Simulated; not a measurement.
## A computed series for HfB2: response to strain

Base system: HfB$_{2}$ (space group P6/mmm, No. 191; relaxed with 0.1 eV smearing).

```
CELL_PARAMETERS angstrom
      3.14568     0.00000     0.00000
     -1.57284     2.72424     0.00000
      0.00000     0.00000     3.48634
ATOMIC_POSITIONS crystal
  Hf 0.00000 0.00000 0.00000
  B  0.66667 0.33333 0.50000
  B  0.33333 0.66667 0.50000
```

Cartesian axes are those of the cell as printed.

Strains are applied to the cell and any free atomic positions relax.

Calculations: DFT with PBE, PAW potentials and a 420 eV plane-wave cutoff, no spin-orbit coupling.

Notes on the quantities. pressure: mean of the normal stresses, compression positive; energy relative to the base: free energy F.

```json
[
 {"change": "base", "pressure": "0.0 GPa", "energy relative to the base": "0 meV/atom", "volume per atom": "9.96 Å³"},
 {"change": "tensor shear ε_xz = +1.14 %", "pressure": "0.2 GPa", "energy relative to the base": "+4.2 meV/atom", "volume per atom": "9.96 Å³"},
 {"change": "tensor shear ε_xz = +1.43 %", "pressure": "0.3 GPa", "energy relative to the base": "+6.6 meV/atom", "volume per atom": "9.96 Å³"},
 {"change": "tensor shear ε_xz = +2.00 %", "pressure": "0.5 GPa", "energy relative to the base": "+13 meV/atom", "volume per atom": "9.95 Å³"},
 {"change": "tensor shear ε_xz = +1.71 %", "pressure": "0.4 GPa", "energy relative to the base": "+9.4 meV/atom", "volume per atom": "9.96 Å³"},
 {"change": "tensor shear ε_xz = +0.57 %", "pressure": "0.0 GPa", "energy relative to the base": "(withheld)", "volume per atom": "9.96 Å³"},
 {"change": "tensor shear ε_xz = +0.86 %", "pressure": "0.1 GPa", "energy relative to the base": "+2.4 meV/atom", "volume per atom": "9.96 Å³"},
 {"change": "tensor shear ε_xz = +0.29 %", "pressure": "0.0 GPa", "energy relative to the base": "+0.3 meV/atom", "volume per atom": "9.96 Å³"}
]
```

### Question
Complete the table.

### Answer

- tensor shear ε_xz = +0.57 %, energy relative to the base: +1.0 meV/atom

No phonon test of stability was made. The final runs are not spin-polarised.
